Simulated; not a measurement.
**Lattice parameter c of HgF (I4/mmm, No. 139; structure not from a measured cell) at several levels of theory**

No measured value is used here.

| level (code) | value (Å) |
|---|---|
| LDA | 10.886 |
| PBE | 10.896 |
| PBE-D3(BJ) | 10.943 |
| r²SCAN-D4 | ___ |
| r²SCAN+rVV10 | ___ |
| HSE06 | 10.864 |

What belongs in the gaps?


- r²SCAN-D4, value (Å): 10.985
- r²SCAN+rVV10, value (Å): 11.014

Density-functional levels without +SOC have no spin–orbit coupling. LDA, PBE, PBE-D3(BJ), r²SCAN-D4, r²SCAN+rVV10, HSE06: the relaxation could not lower the start's symmetry, so the cell can be a saddle point above a distorted one. K meshes differ between the levels. The program's density-functional and Hartree–Fock values are scalar-relativistic unless marked +SOC, with PAW data made under PBE.
